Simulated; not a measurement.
## Response to strain in Li

Take Li in the bcc (W type) structure (space group Im-3m, No. 229; relaxed with 0.1 eV smearing) as the base.

```
Li
1.0
   -1.71714     1.71714     1.71714
    1.71714    -1.71714     1.71714
    1.71714     1.71714    -1.71714
Li
1
Cartesian
  0.00000   0.00000   0.00000
```

Strains are applied to the cell and any free atomic positions relax.

Method: PBEsol (PAW; 420 eV plane waves; without spin-orbit coupling).

Notes on the quantities. energy relative to the base: free energy F.

| isotropic strain (%) | energy relative to the base (meV/atom) |
|---|---|
| -3 | 7.6 |
| -2 | 3.3 |
| -1 | ? |
| -0.5 | 0.2 |
| 0 | 0.0 |
| 1.5 | 1.7 |
| 2 | 2.9 |
| 2.5 | 4.5 |
| 3 | 6.5 |

Fit ΔE = Aε² + Bε³ (ε in %) to the rows shown and predict the withheld row.

Least squares on the printed values gives A = 0.781 and B = -0.021 meV/atom (largest residual 0.1 meV/atom); this predicts 0.8 meV/atom, and the run gives 0.8 meV/atom, in agreement.

Whether these cells are dynamically stable was not tested.
